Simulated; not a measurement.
Base system: Pt in the fcc (Cu type) structure (space group Fm-3m, No. 225; a = 3.972 Å; relaxed with 0.1 eV smearing). Axes: x, y, z lie along the cube axes.

Level of theory: PBE (PAW, scalar-relativistic without spin-orbit coupling).

Strains are applied to the cell and any free atomic positions relax; under biaxial strain the out-of-plane vector relaxes too.

One change was made to it. Results:

The shortest interatomic distance drops by 0.0702 Å, from 2.809 Å to 2.738 Å; the energy goes up by 16 meV/atom.

### Question
Which of these changes matches the shifts?
A) biaxial strain −1.00 %, plane normal [001], relaxed out of plane
B) biaxial strain −2.50 %, plane normal [001], relaxed out of plane
C) biaxial strain +1.00 %, plane normal [001], relaxed out of plane

### Answer
B, biaxial strain −2.50 %, plane normal [001], relaxed out of plane. For comparison, the energy relative to the base in the other runs: biaxial strain +1.00 %, plane normal [001], relaxed out of plane gives +2.0 meV/atom; biaxial strain −1.00 %, plane normal [001], relaxed out of plane gives +2.3 meV/atom.

Stability against distortions was not tested. The final runs are not spin-polarised.
